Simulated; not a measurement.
Starting geometry of a relaxation of a model of amorphous In28O42, as a machine-learned potential (CHGNet) and a short ab initio anneal left it, thermal displacements included (the thermostat lags, so the frame can be far hotter than the set 300 K). It is a model cell: composition and starting density were chosen by hand, and all elements were melted together.

```yaml
crystal:
  lattice:
    - [10.08471, 0.00000, 0.00000]
    - [0.00000, 10.08471, 0.00000]
    - [0.00000, 0.00000, 10.08471]
  atoms:
    - { symbol: In, position: [0.17231, 0.70861, 0.43151] }
    - { symbol: In, position: [0.51318, 0.51910, 0.31822] }
    - { symbol: In, position: [0.11606, 0.04580, 0.14429] }
    - { symbol: In, position: [0.47472, 0.17373, 0.21615] }
    - { symbol: In, position: [0.99784, 0.62796, 0.71007] }
    - { symbol: In, position: [0.95797, 0.24801, 0.55990] }
    - { symbol: In, position: [0.47398, 0.99221, 0.67317] }
    - { symbol: In, position: [0.80548, 0.65120, 0.36709] }
    - { symbol: In, position: [0.29494, 0.35779, 0.58020] }
    - { symbol: In, position: [0.03698, 0.75828, 0.11061] }
    - { symbol: In, position: [0.19266, 0.05492, 0.42936] }
    - { symbol: In, position: [0.83008, 0.28256, 0.23019] }
    - { symbol: In, position: [0.86458, 0.94141, 0.49143] }
    - { symbol: In, position: [0.42138, 0.45452, 0.97512] }
    - { symbol: In, position: [0.42363, 0.63940, 0.65059] }
    - { symbol: In, position: [0.21842, 0.80472, 0.85057] }
    - { symbol: In, position: [0.93184, 0.00376, 0.79990] }
    - { symbol: In, position: [0.18048, 0.42425, 0.16955] }
    - { symbol: In, position: [0.68486, 0.40489, 0.76463] }
    - { symbol: In, position: [0.66543, 0.16708, 0.93202] }
    - { symbol: In, position: [0.29945, 0.13952, 0.87561] }
    - { symbol: In, position: [0.64635, 0.18485, 0.50979] }
    - { symbol: In, position: [0.04070, 0.32211, 0.87365] }
    - { symbol: In, position: [0.50726, 0.81614, 0.38778] }
    - { symbol: In, position: [0.41398, 0.80582, 0.06946] }
    - { symbol: In, position: [0.70505, 0.76424, 0.81995] }
    - { symbol: In, position: [0.74299, 0.90447, 0.14143] }
    - { symbol: In, position: [0.76150, 0.55844, 0.03507] }
    - { symbol: O, position: [0.54149, 0.94895, 0.17081] }
    - { symbol: O, position: [0.19489, 0.71098, 0.66619] }
    - { symbol: O, position: [0.95925, 0.70835, 0.51184] }
    - { symbol: O, position: [0.96777, 0.43812, 0.03706] }
    - { symbol: O, position: [0.12319, 0.26425, 0.44003] }
    - { symbol: O, position: [0.03093, 0.92418, 0.35469] }
    - { symbol: O, position: [0.01449, 0.05825, 0.61467] }
    - { symbol: O, position: [0.80358, 0.89211, 0.68505] }
    - { symbol: O, position: [0.05163, 0.25672, 0.23123] }
    - { symbol: O, position: [0.76352, 0.35790, 0.55915] }
    - { symbol: O, position: [0.30937, 0.87138, 0.46716] }
    - { symbol: O, position: [0.33874, 0.66731, 0.93983] }
    - { symbol: O, position: [0.51928, 0.02950, 0.45983] }
    - { symbol: O, position: [0.44550, 0.46385, 0.73926] }
    - { symbol: O, position: [0.46014, 0.20178, 0.98605] }
    - { symbol: O, position: [0.85491, 0.69818, 0.16129] }
    - { symbol: O, position: [0.36017, 0.93622, 0.84715] }
    - { symbol: O, position: [0.05893, 0.39202, 0.68797] }
    - { symbol: O, position: [0.75139, 0.99305, 0.91524] }
    - { symbol: O, position: [0.63807, 0.40458, 0.96381] }
    - { symbol: O, position: [0.43417, 0.68490, 0.24491] }
    - { symbol: O, position: [0.28594, 0.16027, 0.64867] }
    - { symbol: O, position: [0.80861, 0.13940, 0.39359] }
    - { symbol: O, position: [0.59246, 0.64889, 0.46015] }
    - { symbol: O, position: [0.09818, 0.10104, 0.93280] }
    - { symbol: O, position: [0.53908, 0.79459, 0.69744] }
    - { symbol: O, position: [0.02237, 0.74918, 0.89005] }
    - { symbol: O, position: [0.64207, 0.72235, 0.01185] }
    - { symbol: O, position: [0.81701, 0.56496, 0.78908] }
    - { symbol: O, position: [0.73490, 0.48889, 0.24152] }
    - { symbol: O, position: [0.32559, 0.53110, 0.47529] }
    - { symbol: O, position: [0.59995, 0.14383, 0.72628] }
    - { symbol: O, position: [0.51563, 0.30333, 0.38207] }
    - { symbol: O, position: [0.86985, 0.24173, 0.80150] }
    - { symbol: O, position: [0.21367, 0.88067, 0.07793] }
    - { symbol: O, position: [0.27730, 0.11698, 0.25766] }
    - { symbol: O, position: [0.23255, 0.39276, 0.93836] }
    - { symbol: O, position: [0.73673, 0.84539, 0.35958] }
    - { symbol: O, position: [0.93165, 0.93990, 0.12031] }
    - { symbol: O, position: [0.68272, 0.17676, 0.14591] }
    - { symbol: O, position: [0.15124, 0.61850, 0.22587] }
    - { symbol: O, position: [0.40767, 0.38685, 0.16139] }
```

Calculation: PBE, scalar-relativistic without spin-orbit coupling (plane waves to 420 eV, PAW). Sampling: the zone centre alone; Fermi-Dirac width 0.02 eV; no spin polarisation. The cell may change its shape at fixed volume.

Neighbours within In-In 3.12 Å, In-O 2.76 Å, O-O 1.58 Å count as bonded. Two cations that share two anions don't count as bonded, nor two that share one unless they lie closer than In-In 3.04 Å.

### Question
What does the relaxation do?

### Answer
The energy falls by 161 meV/atom in 31 steps, and the largest force component goes from 3.76 to 0.013 eV/Å. The calculation finished and met its thresholds. Stress components of up to 1.6 GPa stay. Mean coordination at one set of cut-offs (metal atoms count anions alone where O, N, F or Cl are present): In 5.43 to 5.29, O 3.62 to 3.52.

### Question
Which 6 atoms move most, and how (Å, apart from the cell's own change and a common shift)?

### Answer

```csv
atom,dx,dy,dz
O45,-1.01,0.31,-0.91
O34,0.75,-0.05,0.93
O39,0.70,-0.88,0.38
O65,0.06,-0.50,-0.88
O36,0.68,-0.65,-0.09
O31,0.14,-0.84,-0.32
```
